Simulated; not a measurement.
**Unnamed-code run on Rb2NaYBr6 (Fm-3m, 10 atoms in the cell): self-consistent single point**

Method of the run: HSE06, default PAW files made with PBE (plane waves; the unnamed code).

This input was run:

Unnamed-code input:
```yaml
crystal:
  lattice:
    - [0.00000000, 5.81833800, 5.81833800]
    - [5.81833800, 0.00000000, 5.81833800]
    - [5.81833800, 5.81833800, 0.00000000]
  atoms:
    - { symbol: Rb, position: [0.75000000, 0.75000000, 0.75000000] }
    - { symbol: Rb, position: [0.25000000, 0.25000000, 0.25000000] }
    - { symbol: Na, position: [0.50000000, 0.50000000, 0.50000000] }
    - { symbol: Y, position: [0.00000000, 0.00000000, 0.00000000] }
    - { symbol: Br, position: [0.75536000, 0.24464000, 0.24464000] }
    - { symbol: Br, position: [0.24464000, 0.75536000, 0.75536000] }
    - { symbol: Br, position: [0.24464000, 0.75536000, 0.24464000] }
    - { symbol: Br, position: [0.75536000, 0.24464000, 0.75536000] }
    - { symbol: Br, position: [0.24464000, 0.24464000, 0.75536000] }
    - { symbol: Br, position: [0.75536000, 0.75536000, 0.24464000] }
basis:
  ecutwfc: 420.0
kpoints:
  mp_grid:
    grid: [2, 2, 2]
hamiltonian:
  xc: hse06
  pseudopotentials:
    kind: paw
scf:
  occupations:
    method: fixed
output:
  forces: true
  eigenvalues: true
  stress: true
```

The program printed (abridged):

```
WARN output.stress: scf.convergence.dr2_threshold = 1e-7 eV (the SCF's general default) is looser than the 1e-9 eV advised for a printed stress (1e-10 eV for …
WARN output.stress: scf.exx.energy_threshold = 1e-6 eV is looser than the 1e-7 eV advised for a stress under a hybrid functional (1e-8 eV for each atom of the …
WARN dft: RAYON_NUM_THREADS=1 ignored (pool sized by the plan → 1); use --threads N
Pseudopotentials: kind: paw
Pseudopotential: Rb, paw, valence charge 9
Pseudopotential: Na, paw, valence charge 9
Pseudopotential: Y, paw, valence charge 11
Pseudopotential: Br, paw, valence charge 7
davidson cushion auto → on  (no smearing: the cushion is to keep the highest requested band from converging to the state above it …
Crystal: 10 atoms, lattice volume = 393.937 Å³
Basis set: ecut = 420 eV, 7727 PW (Γ), exchange–correlation on 120×120×120 points (8 copies of the dense FFT grid, shifted against one another)
Bands: 50, of which v1, the nominal top of the filled ones, is band 40 counted from 1 (39 counted from 0)
Symmetry: 48 space group operations
Space group: Fm-3m (ITA 225), of the structure as read, at distance tolerance 7.3e-5 Å
k-points: 3 of 8
PAW frozen core: Rb, regenerated for the run's functional, and the local potential with it
PAW frozen core: Na, regenerated for the run's functional, and the local potential with it
PAW frozen core: Y, regenerated for the run's functional, and the local potential with it
PAW frozen core: Br, regenerated for the run's functional, and the local potential with it
Initial density: superposition of atomic densities (neutral atoms: chi_scale 0, normalization atom), corrected by the library's trained network
Initial wavefunctions: pseudopotential atomic-orbital guess
Eigensolver: davidson
Functional: x = pbe(κ = 0.804, μ = 0.2195149727645171), c = pbe(β = 0.06672455060314922), warm-up for x = pbe(κ = 0.804, μ = 0.2195149727645171) + 0.25 (exact − pbe) at short range (hse, ω = 0.20786987370883472 Å⁻¹), c = pbe(β = [...]
   [... inner SCF lines left out ...]
SCF 1 stopped early in 3 iterations: F = -28586.838327 eV  dr2 = 1.73e-4
Functional: x = pbe(κ = 0.804, μ = 0.2195149727645171) + 0.25 (exact − pbe) at short range (hse, ω = 0.20786987370883472 Å⁻¹), c = pbe(β = 0.06672455060314922); HSE06 as pw.x's `hse` composes it (authors' and Libxc's form: `xc: wpbeh`)
Exchange kernel: α = 0.2500, screened, ω = 0.2079 Å⁻¹, Wigner–Seitz truncation, v(0) = 1030.5848 eV·Å³, q-mesh 2×2×2, nearest image of the exchange supercell L = 16.46 Å, pair-density grid 30×30×30, without the augmentation charges, whose exchange [...]
SCF 2 stopped early in 7 iterations: F = -28606.563238 eV  dr2 = 1.18e-6
hybrid outer 1: dexx = +1.640e-2 eV, tail = 4.52e-5 eV
Exchange kernel: α = 0.2500, screened, ω = 0.2079 Å⁻¹, Wigner–Seitz truncation, v(0) = 1030.5848 eV·Å³, q-mesh 2×2×2, nearest image of the exchange supercell L = 16.46 Å, pair-density grid 30×30×30, without the augmentation charges, whose exchange [...]
SCF 3 converged in 4 iterations: F = -28606.564551 eV  dr2 = 1.73e-9
hybrid outer 2: dexx = +6.822e-7 eV, tail = 2.55e-8 eV, Δε = 3.25e-3 eV (about 6.90e-5 eV left of the loop's levels), ΔF = 3.48e-3 eV/Å (tail 1.09e-3)
Exchange kernel: α = 0.2500, screened, ω = 0.2079 Å⁻¹, Wigner–Seitz truncation, v(0) = 1030.5848 eV·Å³, q-mesh 2×2×2, nearest image of the exchange supercell L = 16.46 Å, pair-density grid 30×30×30, without the augmentation charges, whose exchange [...]
SCF 4 converged in 2 iterations: F = -28606.564551 eV  dr2 = 2.66e-10
hybrid outer 3: dexx = +3.236e-10 eV, tail = 6.13e-10 eV, Δε = 4.91e-5 eV (about 7.95e-6 eV left of the loop's levels), ΔF = 3.45e-6 eV/Å (tail 4.53e-5)
solve of the band table under the exchange operator …
the search or the solves at the SCF's close seem to have found levels that the self-consistency loop had missed (the run counts 2) …
hybrid SCF converged: 3 outer / 13 inner (+3 warm-up), last move |dexx| = 3.24e-10 eV, tail = 6.13e-10 eV
Stability not checked (fock_operator)
Free energy (F): -28606.564551 eV
Frozen-core exchange: fock
Harris-Foulkes:  -28606.564551 eV  (|F-HF|=2.73e-10)
Internal energy: -28606.564551 eV  (E = F + TS)
E sigma→0 (E₀):  -28606.564551 eV
Fermi energy:    0.330739 eV
--- Per-component energies (eV) ---
  E_band       = -886.341003
  E_kinetic    = 1604.904193
  E_local      = -5151.714155  (includes V_loc(G=0)·N_el)
  E_nonlocal   = 927.714464
  E_hartree    = 1621.601738
  E_xc         = -1630.277330
  E_vxc        = -916.257636  (∫ρ·V_xc dr)
  E_exx        = -189.333040  (= α·E_x^exact, valence–valence)
  E_paw        = -22063.660324  (= ΣΔE_a)
  E_vpaw       = -215.525346  (= ΣTr[D̂ρ^β])
  E_aug_tail   = -0.000043  (compensation charges beyond the density's cutoff)
  E_ewald      = -3722.468037
  E_core_change = -3.332018  (= ΣΔE_core)
  E_smearing   = -0.000000  (= −TS)
  E_closure    = 0.000000  (closes the sum)
  Σ components = -28606.564551   (vs F -28606.564551, Δ=0.00e0)
--- Forces (eV/Å), atoms counted from 1 ---
  atom   1  Rb     0.00000000     0.00000000    -0.00000000
  atom   2  Rb    -0.00000000    -0.00000000     0.00000000
  atom   3  Na    -0.00000000     0.00000000    -0.00000000
  atom   4  Y      0.00000000    -0.00000000    -0.00000000
  atom   5  Br    -0.34070342    -0.00000000    -0.00000000
  atom   6  Br     0.34070342     0.00000000    -0.00000000
  atom   7  Br     0.00000000    -0.34070342     0.00000000
  atom   8  Br    -0.00000000     0.34070342     0.00000000
  atom   9  Br    -0.00000000    -0.00000000    -0.34070342
  atom  10  Br    -0.00000000     0.00000000     0.34070342
  max |Σ_I F_I| component: 3.47e-18 eV/Å
--- Stress (GPa, compression-positive) ---
       -1.459877      -0.000000       0.000000
        0.000000      -1.459877      -0.000000
       -0.000000      -0.000000      -1.459877
  P = ⅓ Tr σ = -1.4599 GPa (-14.599 kbar)
  The stress holds the Pulay correction. Without it, at fixed plane waves, as pw.x and ABINIT print it: P = -1.4919 GPa
--- Band table (eV) ---
  k-point 0: bands = ["-53.6604", "-44.0178", "-26.8180", "-26.8175", "-23.8320", "-23.8320", "-23.8320", "-22.6403", "-22.6403", "-22.6403", "-13.6801", "-13.3580", "-13.3580", "-13.3513", "-13.3513", "-13.3513", "-9.7138", "-9.7138", "-9.7138", [...]
  k-point 1: bands = ["-53.6604", "-44.0178", "-26.8178", "-26.8178", "-23.8320", "-23.8320", "-23.8320", "-22.6404", "-22.6404", "-22.6404", "-13.5931", "-13.4526", "-13.3956", "-13.3956", "-13.3152", "-13.3152", "-9.7058", "-9.7058", "-9.7054", [...]
  k-point 2: bands = ["-53.6604", "-44.0178", "-26.8179", "-26.8177", "-23.8320", "-23.8320", "-23.8320", "-22.6404", "-22.6404", "-22.6404", "-13.5879", "-13.4577", "-13.3572", "-13.3572", "-13.3571", "-13.3556", "-9.7037", "-9.7037", "-9.7012", [...]
```

The run converged, with 16 iterations in all over 4 SCF loops.

The starting cell comes from a database of computed structures (which also holds hypothetical and non-ambient phases and stackings), without a prior relaxation at this level. Its lattice was rescaled by a random factor within 2.5 % of one. The unnamed code's pressure includes its estimate of the finite-basis (Pulay) stress.

Cost on one core of a shared machine: roughly 4 min.
